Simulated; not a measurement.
**Effect of tensor shear ε_xy = +1.74 % on ZnSiP2**

Start from ZnSiP2 in the chalcopyrite structure (space group I-42d, No. 122; a = 5.3775 Å, c = 10.4661 Å). Axes: x, y, z lie along a, b, c of the conventional cell.

The change: a pure shear with ε_xy = ε_yx = 0.0174, atoms relaxed at fixed cell.

Method: r2SCAN (PAW; 500 eV plane waves; no spin-orbit coupling). k-mesh 9×9×9 (Γ-centred); smearing 0.05 eV (Fermi–Dirac).

- Volume per atom = 18.91 Å³ (base 18.92 Å³)
- Shortest interatomic distance = 2.247 Å (base 2.256 Å)
- Energy relative to the base (free energy F) = +5.4 meV/atom
- Pressure (mean of the normal stresses, compression positive) = 0.04 GPa (base 0.00 GPa)
- Band gap = 1.44 eV (base 1.55 eV)
- Gap character = direct at Γ (base direct at Γ)
- Valence-band top at Γ (three highest levels, from the VBM) = 0.00, -0.01, -0.26 eV (base 0.00, -0.13, -0.13 eV)
- Largest internal atomic displacement = 0.017 Å
- Stress (xx, yy, zz, yz, xz, xy; compression positive) = (0.07, 0.07, -0.01, 0.00, 0.00, -2.62) GPa

The cells carry an imposed strain or load. Stability against distortions was not tested. k-point labels follow each cell's own Brillouin zone.
